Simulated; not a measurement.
**Input and output of a self-consistent single point for a (111) slab of NiSi2 (cut from a parent of space group no. 225; 9 atoms in the cell) (unnamed code)**

Method: PBE (plane waves, PAW; the unnamed code).

The input file:

Unnamed-code input:
```yaml
crystal:
  lattice:
    - [3.81397100, 0.00000000, 0.00000000]
    - [1.90698600, 3.30299600, 0.00000000]
    - [0.00000000, 0.00000000, 21.78518700]
  atoms:
    - { symbol: Ni, position: [0.00000000, 0.00000000, 0.35705400] }
    - { symbol: Ni, position: [0.33333300, 0.33333300, 0.50000000] }
    - { symbol: Ni, position: [0.66666700, 0.66666700, 0.64294600] }
    - { symbol: Si, position: [0.66666700, 0.66666700, 0.32131900] }
    - { symbol: Si, position: [0.33333300, 0.33333300, 0.39278900] }
    - { symbol: Si, position: [0.00000000, 0.00000000, 0.46426500] }
    - { symbol: Si, position: [0.66666700, 0.66666700, 0.53573500] }
    - { symbol: Si, position: [0.33333300, 0.33333300, 0.60720600] }
    - { symbol: Si, position: [0.00000000, 0.00000000, 0.67868100] }
basis:
  ecutwfc: 420.0 eV
kpoints:
  mp_grid: { grid: [9, 9, 1] }
hamiltonian:
  xc: pbe
  pseudopotentials: { kind: paw }
scf:
  occupations: { method: gaussian, width: 0.1 eV }
output:
  forces: true
  eigenvalues: true
  stress: true
```

Output, abridged:

```
WARN the atoms were moved onto the symmetric positions of the space group found under crystal.symmetry.tolerance 1.0e-5 (fractional …
WARN dft: RAYON_NUM_THREADS=1 ignored (pool sized by the plan → 1); use --threads N
Pseudopotentials: kind: paw
Pseudopotential: Ni, paw, valence charge 18
Pseudopotential: Si, paw, valence charge 4
Crystal: 9 atoms, lattice volume = 274.440 Å³
Basis set: ecut = 420 eV, 5365 PW (Γ), exchange–correlation on 54×54×300 points (8 copies of the dense FFT grid, shifted against one another)
Bands: 48, of which v1, the nominal top of the filled ones, is band 39 counted from 1 (38 counted from 0)
Symmetry: 12 space group operations
Space group: P-3m1 (ITA 164), of the structure as read, at distance tolerance 6.5e-5 Å
k-points: 12 of 81
Initial density: superposition of atomic densities (neutral atoms: chi_scale 0, normalization atom), corrected by the library's trained network
Initial wavefunctions: pseudopotential atomic-orbital guess
Eigensolver: davidson
Functional: x = pbe(κ = 0.804, μ = 0.2195149727645171), c = pbe(β = 0.06672455060314922)
SCF iter   1: F=—  HF=-21335.584939 eV  |F-HF|=—  |Δ(HF+E_count)|=         —  Δρ=7.01e-3  dr2=1.86e-1  ethr=1.77e-3  ⟨swp⟩=10.6  Hψ=3080  notcnv=0
all-band conjugate gradients solve this SCF's bands
preconditioner: auto → LDOS
SCF iter   2: F=—  HF=-21335.572224 eV  |F-HF|=—  |Δ(HF+E_count)|=   1.27e-2  Δρ=2.74e-3  dr2=1.37e-2  ethr=2.38e-4  ⟨swp⟩=2.5  Hψ=955  notcnv=0  defer=34
SCF iter   3: F=—  HF=-21335.574018 eV  |F-HF|=—  |Δ(HF+E_count)|=   1.79e-3  Δρ=3.53e-3  dr2=2.46e-2  ethr=1.76e-5  ⟨swp⟩=2.9  Hψ=1419  notcnv=0  defer=34
SCF iter   4: F=—  HF=-21335.571184 eV  |F-HF|=—  |Δ(HF+E_count)|=   2.83e-3  Δρ=4.24e-4  dr2=9.36e-4  ethr=1.76e-5  ⟨swp⟩=2.1  Hψ=750  notcnv=0  defer=34
SCF iter   5: F=—  HF=-21335.571354 eV  |F-HF|=—  |Δ(HF+E_count)|=   1.71e-4  Δρ=2.19e-4  dr2=1.01e-4  ethr=1.20e-6  ⟨swp⟩=2.0  Hψ=800  notcnv=0  defer=34
SCF iter   6: F=—  HF=-21335.571359 eV  |F-HF|=—  |Δ(HF+E_count)|=   4.67e-6  Δρ=1.04e-4  dr2=2.21e-5  ethr=1.30e-7  ⟨swp⟩=2.2  Hψ=934  notcnv=0  defer=34
SCF iter   7: F=—  HF=-21335.571363 eV  |F-HF|=—  |Δ(HF+E_count)|=   4.22e-6  Δρ=4.68e-5  dr2=5.29e-6  ethr=2.83e-8  ⟨swp⟩=2.7  Hψ=1087  notcnv=0  defer=30
SCF iter   8: F=—  HF=-21335.571363 eV  |F-HF|=—  |Δ(HF+E_count)|=   9.02e-8  Δρ=3.13e-5  dr2=1.98e-6  ethr=6.78e-9  ⟨swp⟩=1.6  Hψ=668  notcnv=0  defer=30
SCF iter   9: F=-21335.571363 eV  HF=-21335.571363 eV  |F-HF|=5.68e-9  |Δ(HF+E_count)|=   6.10e-9  Δρ=5.60e-6  dr2=5.93e-8  ethr=1.28e-10  ⟨swp⟩=14.6  Hψ=3350  notcnv=0
SCF 1 converged in 9 iterations: F = -21335.571363 eV  dr2 = 5.93e-8
SCF converged after 9 iterations
Free energy (F): -21335.571363 eV
Harris-Foulkes:  -21335.571363 eV  (|F-HF|=5.68e-9)
Internal energy: -21335.548150 eV  (E = F + TS)
E sigma→0 (E₀):  -21335.559757 eV
Entropy (-TS):   -0.023214 eV (-2.579 meV/atom)
Fermi energy:    3.153680 eV
--- Per-component energies (eV) ---
  E_band       = -1796.803925
  E_kinetic    = 1102.331157
  E_local      = -68951.570502  (includes V_loc(G=0)·N_el)
  E_nonlocal   = 2041.393347
  E_hartree    = 33101.543166
  E_xc         = -592.918665
  E_vxc        = -618.598183  (∫ρ·V_xc dr)
  E_paw        = -7955.142061  (= ΣΔE_a)
  E_vpaw       = -1573.494051  (= ΣTr[D̂ρ^β])
  E_aug_tail   = 0.001625  (compensation charges beyond the density's cutoff)
  E_ewald      = 19918.813783
  E_smearing   = -0.023214  (= −TS)
  E_closure    = -0.000000  (closes the sum)
  Σ components = -21335.571363   (vs F -21335.571363, Δ=0.00e0)
--- Forces (eV/Å), atoms counted from 1 ---
  atom   1  Ni    -0.00000000    -0.00000000     0.02691235
  atom   2  Ni    -0.00000000    -0.00000000     0.00000000
  atom   3  Ni     0.00000000     0.00000000    -0.02691235
  atom   4  Si    -0.00000000    -0.00000000     0.40345416
  atom   5  Si    -0.00000000    -0.00000000    -0.61037970
  atom   6  Si     0.00000000     0.00000000    -0.33124439
  atom   7  Si    -0.00000000    -0.00000000     0.33124439
  atom   8  Si     0.00000000     0.00000000     0.61037970
  atom   9  Si     0.00000000     0.00000000    -0.40345416
  max |Σ_I F_I| component: 1.11e-16 eV/Å
--- Stress (GPa, compression-positive) ---
       -0.476919      -0.000000      -0.000000
       -0.000000      -0.476919      -0.000000
       -0.000000      -0.000000       0.034416
  P = ⅓ Tr σ = -0.3065 GPa (-3.065 kbar)
  The stress holds the Pulay correction. Without it, at fixed plane waves, as pw.x and ABINIT print it: P = -0.3258 GPa
--- Band table (eV; the first three rows and the last of 12) ---
  k-point 0: bands = ["-101.6228", "-101.0399", "-101.0399", "-62.0185", "-62.0185", "-62.0143", "-61.4637", "-61.4637", "-61.4637", "-61.4637", "-61.3816", "-61.3816", "-10.3657", "-9.1684", "-7.7516", "-5.3687", "-3.3932", "-1.9904", "-1.9904", [...]
  k-point 1: bands = ["-101.6228", "-101.0399", "-101.0399", "-62.0186", "-62.0185", "-62.0143", "-61.4638", "-61.4638", "-61.4638", "-61.4638", "-61.3816", "-61.3816", "-10.2033", "-9.0100", "-7.5912", "-5.2691", "-3.3859", "-2.3280", "-1.9569", [...]
  k-point 2: bands = ["-101.6228", "-101.0399", "-101.0399", "-62.0188", "-62.0186", "-62.0143", "-61.4641", "-61.4641", "-61.4638", "-61.4638", "-61.3816", "-61.3816", "-9.7205", "-8.5415", "-7.1212", "-5.0274", "-3.6276", "-3.0331", "-2.3983", [...]
  k-point 11: bands = ["-101.6228", "-101.0399", "-101.0399", "-62.0190", "-62.0190", "-62.0142", "-61.4643", "-61.4643", "-61.4643", "-61.4643", "-61.3815", "-61.3815", "-6.4254", "-6.3537", "-6.3537", "-5.7641", "-5.0035", "-5.0035", "-3.1195", [...]
```

The run converged in 9 iterations.

The starting cell has typed, rounded lattice constants, without a prior relaxation at this level. The slab is cut from that crystal, and its faces are unrelaxed. Its lattice was rescaled by up to half a per cent. Spin polarisation is off.
